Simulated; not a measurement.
Total g(r) from a molecular-dynamics run [in the run: mean pressure -0.6 GPa against a target of 0; Γ point only, which a denser mesh shifts by -0.6 GPa in pressure and 0.05 eV/Å in forces]. Method: PBE (plane waves, PAW).

| r (Å) | g(r) |
|---|---|
| 1.02 | 0.00 |
| 1.14 | 0.00 |
| 1.26 | 0.00 |
| 1.38 | 0.00 |
| 1.50 | 0.00 |
| 1.62 | 0.00 |
| 1.74 | 0.00 |
| 1.86 | 0.00 |
| 1.98 | 0.00 |
| 2.10 | 0.00 |
| 2.22 | 0.00 |
| 2.34 | 0.00 |
| 2.46 | 0.42 |
| 2.58 | 2.31 |
| 2.70 | 3.62 |
| 2.82 | 2.69 |
| 2.94 | 1.31 |
| 3.06 | 0.45 |
| 3.18 | 0.15 |
| 3.30 | 0.05 |
| 3.42 | 0.03 |
| 3.54 | 0.03 |
| 3.66 | 0.08 |
| 3.78 | 0.22 |
| 3.90 | 0.42 |
| 4.02 | 0.76 |
| 4.14 | 1.17 |
| 4.26 | 1.70 |
| 4.38 | 2.06 |
| 4.50 | 2.17 |
| 4.62 | 1.95 |
| 4.74 | 1.83 |
| 4.86 | 1.49 |
| 4.98 | 1.30 |
| 5.10 | 1.36 |
| 5.22 | 1.27 |
| 5.34 | 1.25 |
| 5.46 | 1.02 |
| 5.58 | 0.76 |
| 5.70 | 0.57 |
| 5.82 | 0.48 |
| 5.94 | 0.43 |
| 6.06 | 0.44 |
| 6.18 | 0.54 |

Which system gave this curve?
(A) GaN (wurtzite), crystal, 294 K, 9.9 GPa
(B) InAs (zinc blende), crystal, 1090 K (so hot that an open crystal may lose its volatile element)
(C) Si7Ge, liquid, 1561 K (no melting point cited, so perhaps supercooled)
(D) Al (fcc), crystal, 863 K

B, InAs (zinc blende), crystal, 1090 K (so hot that an open crystal may lose its volatile element)
